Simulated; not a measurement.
Mg on the Al site + 1 H (metastable zinc-blende AlN host)

The numbers are results of PBE, PAW (plane waves to 420 eV), not measurements. A 2×2×2 supercell of 64 sites was used; the energies come from a 2×2×2 shifted sampling of its zone. Sites at the start: the Al site; H antibonding at the dopant. After relaxation H is bonded to a N atom (1.04 Å) next to Mg. Finite-size correction: monopole term and site-potential alignment. Dielectric constants: PBE linear response of the host. Host gap at this level: 3.31 eV. A cell of this size leaves errors of a few tenths of an eV. PBE underestimates the host's gap, which shifts levels and can delocalise carriers. Spin–orbit coupling is left out. Each state is the lowest found from its start.

Formation energies E_f are given with the Fermi level at the valence-band maximum. Chemical conditions: Al-rich (Δμ(Al) = 0.00 eV, Δμ(H) = -0.003 eV, Δμ(Mg) = -0.035 eV, bounded by AlH3 (R-3c), Mg17Al12 (I-43m); only phases computed here count, gases as isolated molecules at 0 K). Reference phases: Al: fcc Al, H: H2 molecule in a box, Mg: hcp Mg.

```csv
charge,moment (μB),largest move off a lattice site (Å),image correction with alignment (eV),"E_f, Al-rich (eV)"
+1*,1.0,0.24,–,–
0,not spin-polarised,0.26,0.00,2.51
```

* At this level the carrier isn't localised at the defect: at charge +1 holes occupy the valence band. Such a state is shallow or no state of the defect, and this cell gives it no level.

Not the lowest form: the same atoms on another site or from another start ended lower, by 0.17 eV at charge 0. The formation energy above is that of this configuration alone.

Flagged in the runs: a strain field that reaches the edge of the cell.
